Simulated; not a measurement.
# PBE against PBEsol: hypothetical Pm-3n GaAs, strain tensor (xx, yy, zz, yz, xz, xy) = (−1.59, +0.55, +0.31, +1.32, −0.06, −0.63) %

The parent structure is GaAs (space group Pm-3n, No. 223; a = 7.087 Å; a hypothetical phase, not in the database extracts checked). Axes: x, y, z lie along the cube axes.

(Cell as relaxed with PBE.)

Levels (PAW): PBE (420 eV, no spin-orbit coupling); PBEsol (420 eV, no spin-orbit coupling).

Each level relaxes its own structure.

| base | PBE | PBEsol |
|---|---|---|
| volume per atom | 29.66 Å³ | 28.37 Å³ |
| lattice parameter a | 7.087 Å | 6.982 Å |
| band gap | zero | 0.28 eV |

The change: strain tensor (xx, yy, zz, yz, xz, xy) = (−1.59, +0.55, +0.31, +1.32, −0.06, −0.63) %; the atoms relax in the strained cell.

```json
[
 {"quantity": "valley order (the lowest conduction-band minima on the path, energy above the VBM, named in the base's zone)", "PBE": "Γ 0.04 eV; a point along [100], about 0.3 Å⁻¹ from Γ 0.59 eV; a point along [001], about 0.3 Å⁻¹ from Γ 0.62 eV; a point along [010], about 0.3 Å⁻¹ from Γ 0.63 eV", "PBEsol": "[?]"},
 {"quantity": "largest internal atomic displacement", "PBE": "0.039 Å", "PBEsol": "[?]"},
 {"quantity": "pressure (mean of the normal stresses, compression positive)", "PBE": "0.3 GPa", "PBEsol": "[?]"}
]
```

Q: What does PBEsol give?

A: 
- valley order (the lowest conduction-band minima on the path, energy above the VBM, named in the base's zone), PBEsol: Γ 0.14 eV; a point along [100], about 0.3 Å⁻¹ from Γ 0.46 eV; a point along [001], about 0.3 Å⁻¹ from Γ 0.50 eV; a point along [010], about 0.3 Å⁻¹ from Γ 0.50 eV
- largest internal atomic displacement, PBEsol: 0.041 Å
- pressure (mean of the normal stresses, compression positive), PBEsol: 0.4 GPa

Both order the valleys alike. Neither level is exact; PBEsol is the comparison here, not a measurement.

Whether these cells are dynamically stable was not tested. The final runs are not spin-polarised. Gaps under 0.05 eV, about the width of the smearing, are given as zero. The zero or small gap of GaAs can change with the level of theory.
